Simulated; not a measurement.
## Planar faults of HgSe

In-plane lattice held at the perfect crystal's; energies per fault against the perfect crystal. Materials are held in the type named, stable or not.

The numbers are results of PBE (plane waves to 420 eV, PAW), not measurements. Spin–orbit coupling is left out; with elements this heavy it can move edges by tenths of an eV.

```
fault                  layers in the cell  energy (mJ/m²)  excess height (Å)
---------------------  ------------------  --------------  -----------------
extrinsic fault in 3C                  10              23              +0.01
intrinsic fault in 3C                   8              22              +0.01
```
